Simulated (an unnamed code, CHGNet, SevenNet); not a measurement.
PbI₂ (P6₃mc, No. 186): properties by level of theory

| level (code) | lattice parameter a (Å) | lattice parameter c (Å) |
|---|---|---|
| CHGNet 0.3.0 (CHGNet) | 4.647 | 15.843 |
| SevenNet-0 (SevenNet) | 4.677 | ___ |
| LDA (unnamed code) | ___ | 13.649 |

### Question
Some entries are withheld; supply them.

### Answer

- SevenNet-0 (SevenNet), lattice parameter c (Å): 15.930
- LDA (unnamed code), lattice parameter a (Å): 4.464

Caveats: no level here has a dispersion term, which matters for the spacing of PbI₂'s layers. CHGNet and SevenNet-0 learnt from PBE and PBE+U data and make c far too long (measured: 13.958 Å), while LDA comes out somewhat short. The unnamed code's density-functional and Hartree–Fock values are scalar-relativistic unless marked +SOC, with PAW data made under PBE.

Computed values are for the static lattice.
